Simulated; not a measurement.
The reference is Cu in the fcc (Cu type) structure (space group Fm-3m, No. 225; a = 3.5638 Å; relaxed with 0.1 eV smearing). Axes: x, y, z lie along the cube axes.

The values are results of PBEsol/PAW, no SOC, not measurements.

Strains are applied to the cell and any free atomic positions relax.

One change was made to it. Results:

The energy stays essentially unchanged; the pressure (mean of the normal stresses, compression positive) goes from zero to 0.8 GPa; the shortest interatomic distance shrinks by 0.006 Å, from 2.520 Å to 2.514 Å.

Which of these changes matches the shifts?
A. uniaxial strain ε_zz = −2.00 %
B. uniaxial strain ε_zz = +0.50 %
C. uniaxial strain ε_zz = −0.50 %

C, uniaxial strain ε_zz = −0.50 %. For comparison, the pressure in the other runs: uniaxial strain ε_zz = −2.00 % gives 3.6 GPa; uniaxial strain ε_zz = +0.50 % gives -0.8 GPa.

No phonon test of stability was made. The final runs are not spin-polarised.
